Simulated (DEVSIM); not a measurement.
System: Mo/Ta2O5/n-GaAs capacitor, at 300 K.

| layer (left to right) | material | thickness (nm) | Nd (cm⁻³) |
|---|---|---|---|
| 1 | Ta2O5 | 12.0 | - |
| 2 | GaAs | 8200 | 6.2e15 |

Metal gate on the left, work function 4.6 eV. Fixed charge at the semiconductor interface -9.1e11 cm⁻² (in units of +e); no interface traps.

Constants are typed, rounded textbook-type inputs, not results; the design itself was drawn at random and stands for no fabricated device. Values at 300 K.

```
parameter      Ta2O5    GaAs
-------------  -----  ------
gap (eV)         4.4   1.424
affinity (eV)    3.3    4.07
permittivity      24    12.9
Nc (cm⁻³)          -  4.7e17
Nv (cm⁻³)          -    9e18
```

Model (solved in DEVSIM): 1D Poisson equation in equilibrium, Boltzmann statistics, complete ionisation; no quantum confinement or tunnelling. Metal contacts follow the ideal Schottky-Mott rule: no Fermi-level pinning, no interface dipoles.

**Question.** Tabulate band edges, carrier densities and field at -0.3 V on the gate.

**Answer.** Energies count from the Fermi level of the right contact; mesh points crowd at the junctions.

| x (μm) | Ec (eV) | Ev (eV) | n (cm⁻³) | p (cm⁻³) | field (V/cm) |
|---|---|---|---|---|---|
| 0.000 | 1.600 | -2.800 | < 1e2 | < 1e2 | 49000 |
| 0.001492 | 1.607 | -2.793 | < 1e2 | < 1e2 | 49000 |
| 0.004684 | 1.623 | -2.777 | < 1e2 | < 1e2 | 49000 |
| 0.008885 | 1.644 | -2.756 | < 1e2 | < 1e2 | 49000 |
| 0.01169 | 1.657 | -2.743 | < 1e2 | < 1e2 | 49000 |
| 0.01305 | 0.885 | -0.539 | 630 | 8.0e9 | -36000 |
| 0.01617 | 0.874 | -0.550 | 980 | 5.2e9 | -36000 |
| 0.02830 | 0.831 | -0.593 | 5100 | 9.9e8 | -35000 |
| 0.05299 | 0.748 | -0.676 | 130000 | 4.0e7 | -33000 |
| 0.1161 | 0.560 | -0.864 | 1.8e8 | 27000 | -27000 |
| 0.2649 | 0.253 | -1.171 | 2.7e13 | < 1e2 | -14000 |
| 0.8427 | 0.112 | -1.312 | 6.2e15 | < 1e2 | ≈ 0 |
| 2.088 | 0.112 | -1.312 | 6.2e15 | < 1e2 | ≈ 0 |
| 4.751 | 0.112 | -1.312 | 6.2e15 | < 1e2 | ≈ 0 |
| 7.156 | 0.112 | -1.312 | 6.2e15 | < 1e2 | ≈ 0 |
| 7.775 | 0.112 | -1.312 | 6.2e15 | < 1e2 | ≈ 0 |
| 8.038 | 0.112 | -1.312 | 6.2e15 | < 1e2 | ≈ 0 |
| 8.140 | 0.112 | -1.312 | 6.2e15 | < 1e2 | ≈ 0 |
| 8.191 | 0.112 | -1.312 | 6.2e15 | < 1e2 | ≈ 0 |
| 8.204 | 0.112 | -1.312 | 6.2e15 | < 1e2 | ≈ 0 |
| 8.210 | 0.112 | -1.312 | 6.2e15 | < 1e2 | ≈ 0 |
| 8.212 | 0.112 | -1.312 | 6.2e15 | < 1e2 | ≈ 0 |
